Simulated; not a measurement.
A structure of Mg-slab on WSe2 (a run towards one local minimum of the spacing) (WSe2 trigonal-prismatic (1H); facing Mg atop Se, held by symmetry; layers strained to one cell) off equilibrium:

```
CELL_PARAMETERS angstrom
      3.28548     0.00000     0.00000
     -1.64274     2.84531     0.00000
      0.00000     0.00000    31.94000
ATOMIC_POSITIONS crystal
  Se 0.66667 0.33333 0.28178
  W  0.33333 0.66667 0.33438
  Se 0.66667 0.33333 0.38698
  Mg 0.66667 0.33333 0.47777
  Mg 0.00000 0.00000 0.55792
  Mg 0.66667 0.33333 0.63807
  Mg 0.00000 0.00000 0.71822
```

All values below come from PBE (plane waves to 420 eV, PAW). Scalar-relativistic, without spin–orbit coupling. Its k-point mesh 15×15×1, Fermi–Dirac width 0.05 eV. A dipole correction is on.

**Question.** What forces act on the atoms (eV/Å, in the order given)?

**Answer.** 
```tsv
atom	Fx	Fy	Fz
Se1	0.000	0.000	-0.230
W2	0.000	0.000	-0.184
Se3	0.000	0.000	0.344
Mg4	0.000	0.000	0.054
Mg5	0.000	0.000	0.025
Mg6	0.000	0.000	-0.047
Mg7	0.000	0.000	0.040
```
